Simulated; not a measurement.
Start of a relaxation of fluorite-type CoSi2 (1 1 1) on zinc-blende GaP (1 1 1) (film strained to the substrate, faces as cut), prepared with a machine-learned potential:

```yaml
crystal:
  lattice:
    - [3.89423, 0.00000, -0.03281]
    - [-1.94711, 3.37250, 0.09493]
    - [0.10668, 2.29332, 24.69710]
  atoms:
    - { symbol: Ga, position: [0.11807, 0.11926, 0.03125] }
    - { symbol: Ga, position: [0.39672, 0.66766, 0.16424] }
    - { symbol: Ga, position: [0.67309, 0.21367, 0.29223] }
    - { symbol: Ga, position: [0.95592, 0.77050, 0.42085] }
    - { symbol: Ga, position: [0.23958, 0.32958, 0.54834] }
    - { symbol: P, position: [0.43607, 0.75397, 0.06701] }
    - { symbol: P, position: [0.71730, 0.30815, 0.19515] }
    - { symbol: P, position: [0.99330, 0.85226, 0.32437] }
    - { symbol: P, position: [0.27669, 0.41074, 0.45306] }
    - { symbol: P, position: [0.57420, 0.99925, 0.58841] }
    - { symbol: Co, position: [0.63519, 0.11272, 0.68144] }
    - { symbol: Co, position: [0.91709, 0.67202, 0.80709] }
    - { symbol: Co, position: [0.19503, 0.22940, 0.93267] }
    - { symbol: Si, position: [0.31454, 0.47142, 0.66278] }
    - { symbol: Si, position: [0.95118, 0.74238, 0.71665] }
    - { symbol: Si, position: [0.59655, 0.03026, 0.77829] }
    - { symbol: Si, position: [0.24026, 0.31538, 0.83604] }
    - { symbol: Si, position: [0.88325, 0.59593, 0.89812] }
    - { symbol: Si, position: [0.53207, 0.88462, 0.95171] }
```

Method: PBE (plane waves to 420 eV, PAW). No spin–orbit coupling; the runs are not spin-polarised. Its k-point mesh 9×9×1, Fermi–Dirac width 0.05 eV.

Held fixed: cell quantities a, b, gamma; free forces relaxed under 0.04 eV/Å.

Task: What does it relax into, and how much energy is released?

Result: The energy falls by 0.132 eV, and the end has space group P1.

```yaml
crystal:
  lattice:
    - [3.89426, -0.00011, -0.02850]
    - [-1.94707, 3.37237, 0.10038]
    - [0.13603, 2.34303, 24.94725]
  atoms:
    - { symbol: Ga, position: [0.12986, 0.12549, 0.03247] }
    - { symbol: Ga, position: [0.40612, 0.67395, 0.16576] }
    - { symbol: Ga, position: [0.68415, 0.22743, 0.29348] }
    - { symbol: Ga, position: [0.96250, 0.78016, 0.42125] }
    - { symbol: Ga, position: [0.23550, 0.32209, 0.54916] }
    - { symbol: P, position: [0.44468, 0.75757, 0.07012] }
    - { symbol: P, position: [0.72541, 0.31200, 0.19804] }
    - { symbol: P, position: [0.00354, 0.86544, 0.32584] }
    - { symbol: P, position: [0.28195, 0.41823, 0.45363] }
    - { symbol: P, position: [0.56412, 0.97826, 0.58672] }
    - { symbol: Co, position: [0.63408, 0.11508, 0.67815] }
    - { symbol: Co, position: [0.91370, 0.67143, 0.80493] }
    - { symbol: Co, position: [0.19067, 0.22512, 0.93235] }
    - { symbol: Si, position: [0.30766, 0.46256, 0.66380] }
    - { symbol: Si, position: [0.94664, 0.73938, 0.71414] }
    - { symbol: Si, position: [0.59207, 0.02897, 0.77555] }
    - { symbol: Si, position: [0.23339, 0.31024, 0.83649] }
    - { symbol: Si, position: [0.87265, 0.58957, 0.89709] }
    - { symbol: Si, position: [0.51741, 0.87621, 0.95071] }
```
